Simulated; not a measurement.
Base system: PbTiO3 (space group P4mm, No. 99; a = 3.8390 Å, c = 4.7815 Å).

All numbers come from PBE, PAW, 420 eV (no spin-orbit coupling).

Carriers are added at fixed cell with a uniform background; the Fermi–Dirac width is that of 300 K.

One change was made to it. Results:

| quantity | base | after |
|---|---|---|
| Fermi level relative to the doped band's edge (positive inside the band; to 0.05 eV) | – | +0.80 eV |
| gap character | indirect, X → Z | indirect, X → Z |
| largest internal atomic displacement | – | 0.049 Å |
| gap between the host's bands | 1.97 eV | 2.41 eV |

### Question
Which of these changes matches the shifts?
A. electrons 3.0×10^21 cm⁻³
B. holes 7.0×10^21 cm⁻³
C. electrons 1.0×10^22 cm⁻³
D. holes 1.0×10^22 cm⁻³

### Answer
C, electrons 1.0×10^22 cm⁻³. For comparison, the gap between the host's bands in the other runs: holes 1.0×10^22 cm⁻³ gives 1.92 eV; electrons 3.0×10^21 cm⁻³ gives 2.25 eV; holes 7.0×10^21 cm⁻³ gives 1.97 eV.

Charged cell with a jellium background: band edges are those of the host's band count, energies are not comparable with the neutral cell, and many-body gap narrowing is missing. Spin-orbit coupling, missing from the scalar runs, can matter with Pb. Whether these cells are dynamically stable was not tested. The final runs are not spin-polarised.
